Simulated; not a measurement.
The (111) surface of C49 TiSi2 in its 1x1 cell (cut with top plane Si + Ti, bottom plane Si + Ti), outermost plane spacing 0.11 Å in the ideal cut

All values below come from PBE (plane waves to 420 eV, PAW).

Model: 30-atom slab, Si20Ti10, 11.7 Å thick at the start, 8x6x1 mesh, Fermi-Dirac 0.1 eV, dipole correction, all atoms relaxed; start symmetry kept, larger cells not searched; no spin, no spin-orbit, no U.

| Quantity | Value |
|---|---|
| surface energy (mean of both faces) | 1.66 J/m^2 |
| surface energy before relaxation | 1.86 J/m² |
| work function of the top face | 4.23 eV |
| energy released by relaxation | 0.86 eV |
| cost | very roughly 15 core-minutes |
